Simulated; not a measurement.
```xyz
48
Lattice="9.8564 0.0000 0.0000 -4.9282 8.5359 0.0000 0.0000 0.0000 27.5200" Properties=species:S:1:pos:R:3 pbc="T T T"
Se     1.6405     0.9408     8.9760
Se    -0.0011     3.7929     8.9795
Se    -1.6430     6.6404     8.9795
Se     4.9350     0.9437     8.9690
Se     3.2780     3.7903     8.9690
Se     1.6440     6.6386     8.9795
Se     8.2214     0.9503     8.9760
Se     6.5717     3.8020     8.9690
Se     4.9228     6.6448     8.9760
W      0.0053     1.8968    10.6659
W     -1.6429     4.7455    10.6630
W     -3.2882     7.5829    10.6659
W      3.2881     1.8885    10.6505
W      1.6400     4.7404    10.6630
W      0.0029     7.5859    10.6630
W      6.5769     1.9033    10.6505
W      4.9197     4.7441    10.6505
W      3.2829     7.5921    10.6659
Se     1.6521     0.9412    12.3476
Se    -0.0014     3.7933    12.3521
Se    -1.6424     6.6405    12.3521
Se     4.9418     0.9535    12.3293
Se     3.2831     3.7795    12.3293
Se     1.6438     6.6380    12.3521
Se     8.2153     0.9602    12.3476
Se     6.5598     3.8029    12.3293
Se     4.9172     6.6346    12.3476
S      4.2075     0.8165    15.6149
S      3.5316     4.4839    15.6149
S      2.8172     8.1240    15.5980
S      7.0456     3.2355    15.6149
S     -3.5159     6.9137    15.5980
S      0.6988     2.0342    15.5980
S      0.0000     5.6906    15.5866
Sn     2.1099     0.4074    17.0701
Sn     1.4046     4.0674    17.0611
Sn     0.7035     7.7186    17.0611
Sn     4.9282     2.8453    17.0784
Sn     4.2261     6.5050    17.0701
Sn     8.4487     1.6235    17.0701
Sn    -2.1081     5.2858    17.0611
S      2.8087     2.4457    18.5301
S      2.1054     6.0960    18.5271
S      6.3340     1.2096    18.5301
S      5.6419     4.8806    18.5301
S      0.0000     0.0000    18.5324
S     -0.7017     3.6646    18.5271
S     -1.4037     7.3112    18.5271
```

Computed with PBE+D3(BJ) (plane waves to 420 eV, PAW). Scalar-relativistic, without spin–orbit coupling; with elements this heavy it can move edges by tenths of an eV. Its k-point mesh 3×3×1, Fermi–Dirac width 0.01 eV. A dipole correction is on.

### Question
Name the layers and their stacking, and give its binding, gap and band alignment.

### Answer
SnS2 (√7×√7) on WSe2 (3×3), twisted by 19.1° (WSe2 trigonal-prismatic (1H); SnS2 octahedral (1T); layers strained to one cell).
```
Item                                                                                                                Result
---------------------------------------------------------------------------------------------------  ---------------------
step of the vacuum level across the stack (top less bottom)                                                       +0.20 eV
in-plane strain of SnS2 against the same sheet relaxed alone                                                        +1.7 %
interaction energy of the frozen layers                                                                       -21.0 meV/Å²
interaction energy without the D3 term at this geometry                                                        +4.2 meV/Å²
PBE gap over the mesh and listed points off it                                                                      closed
valence and conduction offsets, upper less lower, from the shift of the potential inside the sheets     -1.68 and -1.69 eV
pair of offsets from the separate layers' vacuum levels                                                 -1.87 and -1.88 eV
alignment                                                                                            type III (broken gap) in PBE, by only 0.04 eV; PBE gaps are too small, so the real stack may be type II
```
